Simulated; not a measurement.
Defect migration in AlRu (Pm-3m): interstitial H, neutral cell. The step: one H atom jumps by itself; the atom moves 1.19 Å along (-0.28, 0.00, -0.28) of the unit cell; the moving atom starts with neighbours 2 Al at 1.84; 2 Ru at 1.69 Å and ends with 2 Al at 1.84; 2 Ru at 1.69 Å. DFT values are from the program (plane-wave PAW, 420 eV unless said) in a cell of 54 host sites, spin-restricted, static, with no finite-size correction. Sites that were not tried may lie lower. For the PBE band: the saddle point's order was not checked, and it lies on a symmetry element of the cell, where a band can be held.

```tsv
Level	Forward barrier (eV)	Cost of the band or of the saddle's single point
PBE, a 2×2×2 k-point mesh shifted by half a step, band relaxed	0.17	very roughly 50 core-minutes
PBE, a 3×3×3 k-point mesh shifted by half a step, same geometries	0.19	very roughly 7 core-minutes
r2SCAN at 500 eV, a 2×2×2 k-point mesh shifted by half a step, same geometries	0.18	about 6 core-minutes (a rough figure)
```

The program is a first-principles code.
